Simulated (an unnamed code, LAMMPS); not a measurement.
Crystalline C, 1000 atoms, one frame of classical dynamics at 300 K, cell scaled from the potential's lattice parameter to the PBE one and held. Cell 17.86 × 17.86 × 17.86 Å, C1000, 1000 atoms. Prepared with Erhart-Albe potential (SiC_Erhart-Albe.tersoff) (LAMMPS): 30 ps at 300 K at fixed volume, last frame. The 60 atoms nearest one atom, with forces from PBE, support functions at accuracy medium on the grid of 420 eV (unnamed code) on the whole cell:

```
x (Å)        y       z  Fx (eV/Å)     Fy     Fz
------  ------  ------  ---------  -----  -----
0.000    0.000   0.000      -0.55   0.34  -0.36
0.861   -0.861   0.884       1.00  -2.22  -0.52
-0.883  -0.936  -0.874      -0.14   1.05  -0.76
0.909    0.895  -0.914       0.25  -1.08   1.40
-0.907   0.923   0.897      -0.08  -0.66   0.12
0.036    1.743  -1.745      -1.37   0.83  -1.96
1.758   -0.001   1.732       0.38   0.00   2.14
-0.002  -1.784   1.762      -0.58  -0.59   0.57
0.048   -1.801  -1.777      -1.72   0.48  -1.32
-1.772  -0.019  -1.809      -0.24  -0.06   1.26
1.800    1.784   0.033      -0.74  -0.03  -1.10
-1.837   0.011   1.763       2.19  -0.31   0.98
-1.799   1.805   0.038       0.97  -0.77  -0.86
-1.803  -1.805   0.015       0.61  -0.44  -0.53
1.776   -1.836  -0.020       0.15   1.67   0.11
1.793   -0.012  -1.827      -0.93  -0.41   0.73
-0.014   1.816   1.806       0.12  -0.76  -0.55
-0.860   2.620  -0.877      -1.32   1.97   0.37
0.867    0.901   2.627       0.09  -0.36   2.14
-0.914  -0.905   2.637      -0.03   0.65   1.37
2.677    0.843   0.873      -0.18   1.66   0.25
-2.661   0.903  -0.868       0.16  -0.14  -1.00
-2.667  -0.897   0.902      -1.12   0.65  -0.74
2.659   -0.904  -0.938       0.24  -1.02   0.78
-0.893   0.882  -2.686      -0.02  -0.57   0.41
0.908   -2.670  -0.939       0.25  -1.67   1.28
0.899    2.687   0.949      -0.33  -0.08  -1.45
0.898   -0.895  -2.710      -0.41  -0.50   0.64
-0.888  -2.737   0.890       0.35   1.99  -0.91
3.528   -0.012  -0.029       1.02  -0.43  -0.31
-3.554   0.046  -0.035      -0.72  -1.86   1.90
-0.034   3.570   0.040       1.14  -1.33  -0.29
-0.037   0.000   3.577       1.06  -0.20  -1.02
-0.010  -0.015  -3.579      -1.03   0.50  -0.54
0.003   -3.592  -0.036       0.21   0.91   0.48
0.911    2.625  -2.677      -0.73   0.69  -0.08
2.647    0.822  -2.726       0.19   2.09   0.53
2.664    2.693  -0.901      -0.80  -1.07   0.26
-2.673  -0.916  -2.685      -0.31  -0.18  -0.11
0.875   -2.699   2.673       1.29   0.86  -0.32
2.656   -0.878   2.722       0.02  -0.85  -2.61
-2.674   2.693   0.921       0.01  -0.72  -0.03
-2.693   0.878   2.689       0.02   0.48   0.33
-0.887   2.696   2.686      -0.02  -0.49   0.91
-0.858  -2.698  -2.696      -0.84  -0.02   0.11
2.654   -2.722   0.911       0.74   0.80  -1.15
-2.684  -2.711  -0.889      -0.40   0.23  -0.57
3.484    1.783  -1.827       1.71  -0.01   0.51
1.741    3.523  -1.802       0.73   1.84   1.14
-3.547   1.779  -1.781      -0.93  -0.67   1.01
-1.767  -3.577   1.743      -0.96  -1.04   2.18
-1.802   3.544  -1.780       0.73  -0.80  -0.29
-3.553  -1.759   1.817      -0.71  -0.35  -1.16
3.551   -1.791   1.791      -0.17  -0.83   0.13
1.774    1.745  -3.589      -0.58   0.85  -0.68
1.805   -1.775   3.559      -1.43  -0.80   1.19
1.775   -3.577   1.774      -0.28  -1.19   0.32
3.576    1.773   1.793      -0.67  -1.28   0.08
1.769    1.775   3.591      -0.72   0.32  -1.87
-1.780  -1.781   3.583       0.03  -0.10  -1.02
```
